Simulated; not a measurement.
PbI2 (P6₃mc, No. 186)

Computed with PBE-D3(BJ) (plane waves, PAW).

Run with plane-wave cutoff 500 eV, scalar-relativistic PAW data made under PBE.

Cell (relaxed at this level):

PbI2 is taken in the hexagonal space group P6₃mc (No. 186), Pearson symbol hP6. Lattice parameters: a = 4.5535 Å, b = 4.5535 Å, c = 14.0253 Å, α = 90.00°, β = 90.00°, γ = 120.00°. Pb on 2b has 6 I at 3.239 Å (octahedral). I1 on 2b is coordinated by 3 Pb at 3.239 Å (trigonal pyramidal). I2 on 2a has 3 Pb at 3.240 Å (trigonal pyramidal). (Neighbours: up to the widest gap in distance over summed covalent radii, below 1.35, at either atom; cation-cation and far metal-metal contacts left out.)

| Item | Result |
|---|---|
| equilibrium volume per atom | 41.97 Å³/atom |
| equilibrium lattice constant a | 4.554 Å |
| c axis length | 14.025 Å |

Spin–orbit coupling is not included; it can shift volumes and moduli of such heavy elements.
